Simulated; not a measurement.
The reference is Sr in the fcc (Cu type) structure (space group Fm-3m, No. 225).

```
Sr
1.0
    0.00000     3.04995     3.04995
    3.04995     0.00000     3.04995
    3.04995     3.04995     0.00000
Sr
1
Cartesian
  0.00000   0.00000   0.00000
```

The other end (x = 1) is Mg in the fcc (Cu type) structure (space group Fm-3m, No. 225; a model cell, its experimental status unchecked): 22.73 Å³/atom, gap zero; this end may not be an ambient phase.

The values are results of an electronic-structure code, r2SCAN, PAW, cutoff 500 eV, spin-orbit coupling left out, not measurements.

For the base:

```
Property            Value
---------------  --------
Volume per atom  56.74 Å³
Band gap             zero
```

Now apply this change: Mg replaces 25.0 % of the Sr, ordered in a cell of 4 atoms (starting symmetry Pm-3m) and fully relaxed.

Starting cell:

```xyz
4
Lattice="-5.7786 0.0000 0.0000 0.0000 -5.7786 0.0000 0.0000 0.0000 5.7786" Properties=species:S:1:pos:R:3 pbc="T T T"
Sr     0.0000     0.0000     0.0000
Sr    -2.8893     0.0000     2.8893
Mg     0.0000    -2.8893     2.8893
Sr    -2.8893    -2.8893     5.7786
```

Task: What happens to the volume per atom and band gap?

Result: The volume per atom falls by 10.93 Å³, from 56.74 Å³ to 45.81 Å³; the band gap remains zero.

Each cell is one ordered arrangement of few atoms, which overstates ordering effects compared with a random alloy. Whether these cells are dynamically stable was not tested. This is not the structure that Mg has at room temperature and ambient pressure.
